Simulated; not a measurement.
## K3Sb: transverse stress against strain

K3Sb (P6_3/mmc, 41.814 Å³/atom and stress up to 0.01 GPa in the relaxed cell, c along z) under a strain ε along a direction in the basal plane (axis x), the other axes held. PBEsol in a plane-wave DFT program (PAW, default set), 420 eV, 9×9×5 Γ-centred mesh, Fermi-Dirac smearing 0.05 eV; ions are relaxed, or left where forces stay under 0.02 eV/Å, within the symmetry of each cell. Stress is positive for a compressed cell.

Here s stands for strain and y for stress zz.

| strain (%) | stress zz (GPa) |
|---|---|
| -1.50 | 0.06 |
| -0.75 | 0.03 |
| 0.00 | 0.00 |
| 0.75 | -0.03 |
| 1.50 | -0.05 |
| 3.00 | ? |

Taking a straight line for y over the 5 complete rows: Means: s 0, y 0.002. About the means, the sum of products is -0.21000 and the sum of squares of s is 5.6250; the slope is their ratio. Least squares gives y = 0.002 - 0.0373·s. Residuals (row less fit): 0.002, 0.000, -0.002, -0.004, 0.004; standard error 0.004 (degrees of freedom: 3). The slope gives the elastic constant C13 = 3.7 ± 0.2 GPa (± standard error of the fit, which holds the terms cut off).

Task: Predict the withheld y at s = 3.00 from the fit, and compare with the calculation.

Result: y = 0.002 - 0.0373 × 3.00 = -0.110 GPa. The calculation gives -0.09 GPa, 0.020 GPa above the prediction (13.3 % of the range of y in the table). The row lies outside the fitted rows, so this is an extrapolation. The scatter of the fitted rows lies at the last printed digit.

The start is a measured cell from the literature; how it stands against other phases or cation orders wasn't checked. Spin-orbit coupling is left out, which can shift these values for the heavy elements here. Rows are the converged runs of the series near zero and its far end; series whose fitted rows scatter by over a few per cent of the range, as at a crossing or softening among them, aren't shown in this form, nor equations of state whose B0' disagrees with the runs' pressures. Most that stay on the fit to the last digits aren't either.
